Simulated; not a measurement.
# Worked sum: formation energy of Ge_Al in Al (fcc, Fm-3m)

This concerns the formation energy of Ge_Al in Al (fcc, Fm-3m). Reaction: Ge (diamond) + 107 Al (fcc) → cell A.

A: a supercell of 108 sites of Al (fcc, Fm-3m) with Ge on an Al site (12 Al at 2.88 Å); spin state with PBE: run without spin.

The program with PAW potentials; structures come from PBE relaxations, nuclei static, no net charge. The program runs with its default PAW set. Other levels take these structures. The lattices are those relaxed with PBE, so at other levels the solids can be strained. Larger cells are relaxed from a start prepared with the learned potential CHGNet, on a coarser mesh till forces fall under 0.03 eV/Å, which some starts already meet. A dispersion term (D3(BJ), or D4 for r2SCAN) was computed beside these levels and is taken off wherever the name lacks it. The PAW files were made for PBE and serve at the other functionals too. Space groups of crystals are read within 0.01 Å. Mesh and cell size may move defect energies by 0.1 eV or more. Cell A has symmetry Pm-3m within 0.02 Å and got no random move, so less symmetric positions, which may lie lower, weren't tried.

Total energies of the cells in eV, at zero smearing width. They compare only within one column; the weights balance every element.

```json
[
 {"cell": "A: Al:Ge_Al", "atoms": "108", "weight": "+1", "r2SCAN": "-62125.06678"},
 {"cell": "Ge (diamond)", "atoms": "64", "weight": "−1/64", "r2SCAN": "-275385.04883"},
 {"cell": "Al (fcc)", "atoms": "108", "weight": "−107/108", "r2SCAN": "-58363.10627"}
]
```

r2SCAN: (-62125.06678) − 1/64 × (-275385.04883) − 107/108 × (-58363.10627) = 0.532 eV.
